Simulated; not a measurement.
**A computed series for CuAu: response to strain**

Take CuAu (space group P4/mmm, No. 123; a = 2.869 Å, c = 3.645 Å; relaxed with 0.1 eV smearing) as the base. Axes: x, y, z lie along a, b, c of the conventional cell.

Strains are applied to the cell and any free atomic positions relax.

Method: PBE, PAW, 420 eV (without spin-orbit coupling).

Notes on the quantities. pressure: mean of the normal stresses, compression positive; energy relative to the base: free energy F.

```json
[
 {"variant": "base", "pressure": "0.0 GPa", "energy relative to the base": "0 meV/atom", "shortest interatomic distance": "272.7 pm"},
 {"variant": "uniaxial strain ε_xx = −3.00 %", "pressure": "4.8 GPa", "energy relative to the base": "+8.1 meV/atom", "shortest interatomic distance": "270.5 pm"},
 {"variant": "uniaxial strain ε_xx = −2.50 %", "pressure": "3.9 GPa", "energy relative to the base": "+5.5 meV/atom", "shortest interatomic distance": "270.9 pm"},
 {"variant": "uniaxial strain ε_xx = −1.50 %", "pressure": "2.3 GPa", "energy relative to the base": "+1.9 meV/atom", "shortest interatomic distance": "271.6 pm"},
 {"variant": "uniaxial strain ε_xx = −0.50 %", "pressure": "___", "energy relative to the base": "+0.2 meV/atom", "shortest interatomic distance": "___"},
 {"variant": "uniaxial strain ε_xx = +0.50 %", "pressure": "-0.7 GPa", "energy relative to the base": "+0.2 meV/atom", "shortest interatomic distance": "273.1 pm"},
 {"variant": "uniaxial strain ε_xx = +1.00 %", "pressure": "-1.4 GPa", "energy relative to the base": "+0.7 meV/atom", "shortest interatomic distance": "273.5 pm"},
 {"variant": "uniaxial strain ε_xx = +2.00 %", "pressure": "-2.6 GPa", "energy relative to the base": "+2.9 meV/atom", "shortest interatomic distance": "274.3 pm"},
 {"variant": "uniaxial strain ε_xx = +2.50 %", "pressure": "-3.2 GPa", "energy relative to the base": "+4.4 meV/atom", "shortest interatomic distance": "274.6 pm"},
 {"variant": "uniaxial strain ε_xx = +3.00 %", "pressure": "-3.8 GPa", "energy relative to the base": "+6.2 meV/atom", "shortest interatomic distance": "275.0 pm"}
]
```

Question: Fill in the withheld entries from the trend.

Answer: 
- uniaxial strain ε_xx = −0.50 %, pressure: 0.7 GPa
- uniaxial strain ε_xx = −0.50 %, shortest interatomic distance: 272.4 pm

No phonon test of stability was made. The final runs are not spin-polarised.
